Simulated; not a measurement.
Worked calculations on one periodic cell of amorphous Li$_{12}$Ta$_{12}$O$_{36}$: Li12Ta12O36, 60 atoms, volume 735.5 Å³, made by a melt-quench on the CHGNet potential and relaxed with DFT. O atoms were pushed apart under 1.9 Å during the dynamics, to hinder bonds among them. It is a model cell: composition and starting density were chosen by hand, and all elements were melted together. Cycles of charging were run to anneal it. Calculation: PBE, scalar-relativistic without spin-orbit coupling (plane waves to 420 eV, PAW). Sampling: a 2×2×2 Γ-centred mesh; Fermi-Dirac width 0.02 eV; no spin polarisation. Its volume was relaxed, its shape was held as a cube, and it stands at a mean pressure of 0.0 GPa with stress components up to 1.4 GPa; the relaxation ran on the zone centre alone. Its density went from a set 6.80 to 6.39 g/cm³. The cell is small and was quenched far faster than a real film, so it is one sample of the glass.

Q: Count formal charges (Li +1, Ta +5, O -2). What does the count lead one to expect at the Fermi level, and what does the calculation give?

A: 12 × (+1) + 12 × (+5) + 36 × (-2) = 0. The charges balance, so the anion-derived valence states can be full and a gap can open. On this mesh the highest filled and lowest empty level lie 3.32 eV apart, the PBE gap of this cell, with a localised state at one edge or both.

Four energies for an added electron at PBE on the zone centre alone (charged cells in a uniform background, spin-polarised): neutral at the neutral geometry -142137.102 eV; charged at the neutral geometry -142127.499 eV; charged and relaxed -142127.615 eV; neutral at the charged geometry -142136.990 eV.

Q: Find the two relaxation energies and their sum, the reorganisation energy.

A: On charging: -142127.499 − (-142127.615) = 0.116 eV. On discharging: -142136.990 − (-142137.102) = 0.112 eV. The sum is 0.228 eV. The carrier's level spreads over 12 of the 60 atoms' worth, so it counts as partly localised, most on one Ta atom with neighbours O 1.89 Å, O 1.99 Å, O 2.00 Å, O 2.01 Å, O 2.10 Å, O 2.14 Å (neutral geometry). The values are uncorrected: the image energy of a point charge in this cell, 2.84 × 14.40 / (2 × 9.0) = 2.3 eV before screening, is screened by electrons alone at the fixed geometry and by ions too after relaxing, and the carrier can be spread before it relaxes, so the relaxation energy on charging can be off by up to that value times 1/ε∞, some tenths of an eV. The one on discharging compares two neutral cells and holds no image energy. PBE's self-interaction favours spread-out carriers, so a hybrid can localise more.

Four energies for a hole at PBE on the zone centre alone (charged cells in a uniform background, spin-polarised): neutral at the neutral geometry -142137.102 eV; charged at the neutral geometry -142143.119 eV; charged and relaxed -142143.516 eV; neutral at the charged geometry -142135.833 eV.

Q: Find the two relaxation energies and their sum, the reorganisation energy.

A: On charging: -142143.119 − (-142143.516) = 0.397 eV. On discharging: -142135.833 − (-142137.102) = 1.269 eV. The sum is 1.666 eV. The carrier's level spreads over 3 of the 60 atoms' worth, so it counts as localised, most on one O atom with neighbours Ta 1.83 Å, Li 2.03 Å, Li 2.07 Å (neutral geometry). The values are uncorrected: the image energy of a point charge in this cell, 2.84 × 14.40 / (2 × 9.0) = 2.3 eV before screening, is screened by electrons alone at the fixed geometry and by ions too after relaxing, and the carrier can be spread before it relaxes, so the relaxation energy on charging can be off by up to that value times 1/ε∞, some tenths of an eV. The one on discharging compares two neutral cells and holds no image energy. PBE's self-interaction favours spread-out carriers, so a hybrid can localise more.
